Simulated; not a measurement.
W (bcc), cell W54, begun in the crystal structure, held near 7 GPa [in the run: it stayed crystalline; mean temperature 310 K (target 300 K)]; MD at a mean temperature of 310 K and a mean pressure of 7.5 GPa, 5.5 ps sampled (in preparation the cell's shape was held), k-points: one point, (1/4, 1/4, 1/4), no spin polarisation or spin-orbit coupling.

Prepared at the same level. The single k-point off the zone centre breaks the cell's symmetry and adds a spurious shear stress. The cell wasn't fully relaxed to the target pressure: the run's mean is 7.5 GPa. On the run's last frame a denser k-mesh moved the forces by 0.091 eV/Å rms, the static pressure by -0.33 GPa and the free energy by 3 meV/atom, which is about how far such values are converged. Warnings of the run: stress scf threshold loose, symmetry auto disabled.

Question: Estimate the first peak of g(r); coordination of W (bonds up to W-W 2.98 Å); W-W-W angle that PBE returns for this input.

Answer: 
- first peak of g(r): 2.74 Å, height 9.8
- coordination of W (bonds up to W-W 2.98 Å): 8.00 (8-fold 100 %)
- W-W-W angle: mean 102°, spread 36°, most frequent near 70°
